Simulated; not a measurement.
Seebeck coefficient (μV/K, mean over directions) of p-type hexagonal diamond (lonsdaleite, C, P6_3/mmc) against carrier density, r2SCAN, rigid bands. Computed gap 3.57 eV; densities at which minority carriers matter at this gap, or further valleys turn the trend, are left out. Conductivity mass 0.49 mₑ (harmonic mean over directions), N_v = 1.8e19 cm⁻³ at 300 K.

| hole density | 300 K | 500 K | 800 K |
|---|---|---|---|
| 1e16 cm⁻³ | 859 | 926 | 988 |
| 1e17 cm⁻³ | 661 | 728 | 789 |
| 1e18 cm⁻³ | 463 | 529 | 591 |
| 3e18 cm⁻³ | 369 | ___ | 497 |
| 1e19 cm⁻³ | 269 | ___ | 394 |
| 3e19 cm⁻³ | 182 | 242 | 301 |
| 1e20 cm⁻³ | 102 | 151 | ___ |
| 3e20 cm⁻³ | 53 | 85 | 127 |
| 1e21 cm⁻³ | 25 | 42 | 69 |

### Question
Complete the blanks.

### Answer

- 3e18 cm⁻³, 500 K: 435
- 1e19 cm⁻³, 500 K: 333
- 1e20 cm⁻³, 800 K: 204

Rigid bands with a gap fixed in temperature, one relaxation time for all states, no polarons or phonon drag, and whether or not such doping can be reached. Spin-orbit coupling is left out. Geometry: cell and atoms relaxed with PBEsol.
